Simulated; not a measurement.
**Thickness series in GaN**

Start from GaN in the zinc blende structure (space group F-43m, No. 216; a = 4.549 Å). Axes: x, y, z lie along the cube axes.

Free-standing slabs (2 atom(s) a layer) normal to [110] with 15 Å of vacuum; in-plane cell held at bulk.

All numbers come from PBE, PAW, 420 eV (spin-orbit coupling left out), earlier PAW set.

```json
[
 {"change": "base", "gap character": "–", "band gap": "1.54 eV", "shortest interatomic distance": "1.970 Å"},
 {"change": "1 layer", "gap character": "indirect, U → Γ", "band gap": "1.55 eV", "shortest interatomic distance": "1.723 Å"},
 {"change": "2 layers", "gap character": "indirect, k = (0.100, 0.429, 0) in the run's primitive reciprocal basis → Γ", "band gap": "2.18 eV", "shortest interatomic distance": "1.850 Å"},
 {"change": "3 layers", "gap character": "indirect, U → Γ", "band gap": "1.21 eV", "shortest interatomic distance": "1.863 Å"},
 {"change": "4 layers", "gap character": "indirect, Γ–Z (60 % along) → Γ", "band gap": "1.52 eV", "shortest interatomic distance": "1.864 Å"},
 {"change": "5 layers", "gap character": "indirect, Γ–Z (40 % along) → Γ", "band gap": "1.41 eV", "shortest interatomic distance": "1.862 Å"},
 {"change": "6 layers", "gap character": "indirect, Γ–Z (40 % along) → Γ", "band gap": "1.46 eV", "shortest interatomic distance": "1.862 Å"},
 {"change": "7 layers", "gap character": "indirect, k = (0, 0.143, 0) in the run's primitive reciprocal basis → Γ", "band gap": "1.42 eV", "shortest interatomic distance": "1.862 Å"}
]
```

Stability against distortions was not tested. This is not the structure that GaN has at room temperature and ambient pressure. k-point labels follow each cell's own Brillouin zone.
